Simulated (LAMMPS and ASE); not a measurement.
Interatomic potentials scored against PBE on 6 thermal frames of CSi3 melt or glass, 64 atoms, from CHGNet MD at 1300 K and 0 GPa (started from the quench).

Reference: DFT, PBE, plane waves, the unnamed code's default PAW set, run with the unnamed code at one k-point, whose own sampling error enters the misses (most for metals); rms force 1.31 eV/Å, static pressure 0.1 GPa, which carries the basis error of a finite cutoff. Potentials ran in LAMMPS and ASE. The frames were drawn by MD with CHGNet 0.3.0, so they lie where that potential goes, which can favour it. The MPtrj networks were trained on PBE and PBE+U, and their training set holds relaxations of crystals, many of these compositions among them. Potentials trained on another functional, or fitted to measurement, also carry the gap between that and the reference.

- CHGNet 0.3.0: CHGNet 0.3.0, trained on MPtrj (PBE and PBE+U)
- SiC.vashishta: classical MD, LAMMPS pair style vashishta, file SiC.vashishta; fitted to the compound SiC, so a Si-rich network with many Si–Si bonds lies far outside its domain
- SiC.edip: classical MD, LAMMPS pair style edip/multi, file SiC.edip
- SiC.gw: classical MD, LAMMPS pair style gw, file SiC.gw
- SiC_1994.tersoff: classical MD, LAMMPS pair style tersoff, file SiC_1994.tersoff
- SevenNet-l3i5: SevenNet-l3i5, trained on MPtrj
- SevenNet-0: SevenNet-0, trained on MPtrj
- CHGNet r2SCAN: CHGNet transfer-learned on r2SCAN data
- SiCGe.tersoff-Si(D)-C: classical MD, LAMMPS pair style tersoff, file SiCGe.tersoff (SiCGe.tersoff-Si(D)-C)
- MEAM SiC.meam: classical MD, LAMMPS pair style meam, file SiC.meam
- SiC_Erhart-Albe.tersoff: classical MD, LAMMPS pair style tersoff, file SiC_Erhart-Albe.tersoff

```
potential                force RMSE (eV/Å)  RMSE over rms force  force correlation  relative energy RMSE (meV/atom)  static pressure miss (GPa)
-----------------------  -----------------  -------------------  -----------------  -------------------------------  --------------------------
CHGNet 0.3.0                          0.51                 0.39                ___                               16                        -1.7
SiC.vashishta                           29                22.45                ___                              240                       +93.3
SiC.edip                               2.5                 1.87               0.66                               42                        +8.3
SiC.gw                                 3.9                 2.97               0.25                               40                       -23.4
SiC_1994.tersoff                       2.6                 2.01               0.75                               85                        +9.9
SevenNet-l3i5                         0.46                 0.35                ___                              9.1                        -0.8
SevenNet-0                            0.44                 0.34               0.94                               13                        -1.6
CHGNet r2SCAN                         0.62                 0.48               0.88                               16                         ___
SiCGe.tersoff-Si(D)-C                  2.7                 2.07               0.72                               95                       +11.6
MEAM SiC.meam                           21                16.26               0.50                              200                       +49.0
SiC_Erhart-Albe.tersoff                2.5                 1.90                ___                              100                       +12.2
```

Fill in the missing entries.


- SevenNet-l3i5, force correlation: 0.94
- SiC_Erhart-Albe.tersoff, force correlation: 0.74
- CHGNet 0.3.0, force correlation: 0.93
- SiC.vashishta, force correlation: 0.14
- CHGNet r2SCAN, static pressure miss (GPa): -4.4
